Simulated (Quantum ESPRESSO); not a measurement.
**Input and output of a self-consistent single point for GeO2 (P4_2/mnm, 6 atoms in the cell) (Quantum ESPRESSO)**

Level of theory: PBE, PseudoDojo standard norm-conserving (PBE) pseudopotentials (plane waves; Quantum ESPRESSO 7.5).

The input file:

```fortran
&control
   calculation = 'scf'
   prefix = 'run'
   outdir = './work'
   pseudo_dir = './'
   tprnfor = .true.
   tstress = .true.
/
&system
   ibrav = 0
   nat = 6
   ntyp = 2
   ecutwfc = 85
   occupations = 'fixed'
   nbnd = 34
/
&electrons
   conv_thr = 1.0d-10
/
ATOMIC_SPECIES
Ge    72.6300  Ge.upf
O     15.9990  O.upf
ATOMIC_POSITIONS alat
Ge    0.5000000000    0.5000000000    0.3259560938
Ge    0.0000000000    0.0000000000    0.0000000000
O     0.6942300000    0.6942300000    0.0000000000
O     0.3057700000    0.3057700000    0.0000000000
O     0.8057700000    0.1942300000    0.3259560938
O     0.1942300000    0.8057700000    0.3259560938
K_POINTS automatic
5 5 8  0 0 0
CELL_PARAMETERS angstrom
   4.4141850000     0.0000000000     0.0000000000
   0.0000000000     4.4141850000     0.0000000000
   0.0000000000     0.0000000000     2.8776610000
```

Log, with long lists cut:

```
     Message from routine setup:
     using ibrav=0 with symmetry is DISCOURAGED, use correct ibrav instead
     G-vector sticks info
     --------------------
     sticks:   dense  smooth     PW     G-vecs:    dense   smooth      PW
     Sum        1885    1885    553                40011    40011    6289

     bravais-lattice index     =            0
     lattice parameter (alat)  =       8.3416  a.u.
     unit-cell volume          =     378.3879 (a.u.)^3
     number of atoms/cell      =            6
     number of atomic types    =            2
     number of electrons       =        52.00
     number of Kohn-Sham states=           34
     kinetic-energy cutoff     =      85.0000  Ry
     charge density cutoff     =     340.0000  Ry
     scf convergence threshold =      1.0E-10
     mixing beta               =       0.7000
     number of iterations used =            8  plain     mixing
     Exchange-correlation= PBE
                           (   1   4   3   4   0   0   0)

     crystal axes: (cart. coord. in units of alat)
               a(1) = (   1.000000   0.000000   0.000000 )
               a(2) = (   0.000000   1.000000   0.000000 )
               a(3) = (   0.000000   0.000000   0.651912 )

     reciprocal axes: (cart. coord. in units 2 pi/alat)
               b(1) = (  1.000000  0.000000  0.000000 )
               b(2) = (  0.000000  1.000000  0.000000 )
               b(3) = (  0.000000  0.000000  1.533949 )

     ./Ge.upf
     Pseudo is Norm-conserving + core correction, Zval = 14.0
     Using radial grid of 1560 points,  6 beta functions with:

     ./O.upf
     Pseudo is Norm-conserving + core correction, Zval =  6.0
     Using radial grid of  936 points,  5 beta functions with:

     atomic species   valence    mass     pseudopotential
     Ge               14.00    72.63000     Ge( 1.00)
     O                 6.00    15.99900     O ( 1.00)

     16 Sym. Ops., with inversion, found ( 8 have fractional translation)

   Cartesian axes

     site n.     atom                  positions (alat units)
         1        Ge     tau(   1) = (   0.5000000   0.5000000   0.3259561  )
         2        Ge     tau(   2) = (   0.0000000   0.0000000   0.0000000  )
         3        O      tau(   3) = (   0.6942300   0.6942300   0.0000000  )
         4        O      tau(   4) = (   0.3057700   0.3057700   0.0000000  )
         5        O      tau(   5) = (   0.8057700   0.1942300   0.3259561  )
         6        O      tau(   6) = (   0.1942300   0.8057700   0.3259561  )

     number of k points=    30
                       cart. coord. in units 2pi/alat
        k(    1) = (   0.0000000   0.0000000   0.0000000), wk =   0.0100000
        k(    2) = (   0.0000000   0.0000000   0.1917436), wk =   0.0200000
        k(    3) = (   0.0000000   0.0000000   0.3834872), wk =   0.0200000
   [... 27 lines left out ...]

     Dense  grid:    40011 G-vectors     FFT dimensions: (  50,  50,  32)

     Initial potential from superposition of free atoms

     starting charge      51.9983, renormalised to      52.0000

     Self-consistent Calculation

     iteration #  1     ecut=    85.00 Ry     beta= 0.70
     Davidson diagonalization with overlap
     ethr =  1.00E-02,  avg # of iterations =  3.2

     total energy              =    -489.07724922 Ry
     estimated scf accuracy    <       1.30156876 Ry

     iteration #  2     ecut=    85.00 Ry     beta= 0.70
     Davidson diagonalization with overlap
     ethr =  2.50E-03,  avg # of iterations =  3.1

     total energy              =    -489.47296589 Ry
     estimated scf accuracy    <       0.87275064 Ry

     iteration #  3     ecut=    85.00 Ry     beta= 0.70
     Davidson diagonalization with overlap
     ethr =  1.68E-03,  avg # of iterations =  2.1

     total energy              =    -489.63726602 Ry
     estimated scf accuracy    <       0.00426680 Ry

   [... 5 blocks of this kind left out ...]

     iteration #  9     ecut=    85.00 Ry     beta= 0.70
     Davidson diagonalization with overlap
     ethr =  6.15E-11,  avg # of iterations =  2.1

     total energy              =    -489.63879371 Ry
     estimated scf accuracy    <          5.8E-10 Ry

     iteration # 10     ecut=    85.00 Ry     beta= 0.70
     Davidson diagonalization with overlap
     ethr =  1.11E-12,  avg # of iterations =  3.5

     End of self-consistent calculation

          k = 0.0000 0.0000 0.0000 (  5023 PWs)   bands (ev):

   -13.6265 -13.4090 -13.2732 -13.2653 -13.2653 -13.1882 -13.1825 -13.1599
   -13.1599 -13.1441  -9.9170  -6.9266  -6.9266  -6.0831   0.8323   5.6421
     5.6421   6.2008   6.5620   7.7533   8.6693   9.0558   9.0558  10.2772
    10.2772  11.0936  12.8204  16.9249  18.1136  18.1136  21.3269  21.8689
    23.6602  23.6602

          k = 0.0000 0.0000 0.1917 (  5032 PWs)   bands (ev):

   -13.5889 -13.3740 -13.3092 -13.3092 -13.2607 -13.1907 -13.1794 -13.1694
   -13.1694 -13.1441  -9.7544  -6.7751  -6.7751  -6.1171   0.8113   5.8147
     5.8147   5.8797   6.7254   7.1472   7.9691   8.3555   8.3555  10.2349
    10.2349  10.9351  13.8085  17.5046  18.9310  18.9310  20.5063  22.8656
    23.6055  23.6055

   [... 28 blocks of this kind left out ...]

     highest occupied, lowest unoccupied level (ev):    11.0936   12.8204

!    total energy              =    -489.63879371 Ry
     estimated scf accuracy    <          2.7E-12 Ry

     The total energy is the sum of the following terms:
     one-electron contribution =    -156.58737024 Ry
     hartree contribution      =     120.86560736 Ry
     xc contribution           =    -121.42841880 Ry
     ewald contribution        =    -332.48861204 Ry

     convergence has been achieved in  10 iterations

     Forces acting on atoms (cartesian axes, Ry/au):

     atom    1 type  1   force =     0.00000000    0.00000000    0.00000000
     atom    2 type  1   force =     0.00000000    0.00000000   -0.00000000
     atom    3 type  2   force =     0.00033769    0.00033769    0.00000000
     atom    4 type  2   force =    -0.00033769   -0.00033769    0.00000000
     atom    5 type  2   force =    -0.00033769    0.00033769    0.00000000
     atom    6 type  2   force =     0.00033769   -0.00033769   -0.00000000

     Total force =     0.000955     Total SCF correction =     0.000000

          total   stress  (Ry/bohr**3)                   (kbar)     P=       90.83
   0.00058254   0.00000000   0.00000000           85.69        0.00        0.00
   0.00000000   0.00058254   0.00000000            0.00       85.69        0.00
   0.00000000   0.00000000   0.00068723            0.00        0.00      101.09

   JOB DONE.
```

The run converged in 10 iterations.

The starting cell comes from a database of computed structures (which also holds hypothetical and non-ambient phases and stackings), without a prior relaxation at this level. Its lattice was rescaled by a random factor within 2.5 % of one. With a pressure of about 9 GPa the cell is away from its equilibrium volume at this level.

Cost on one core of a shared machine: roughly 2 min.
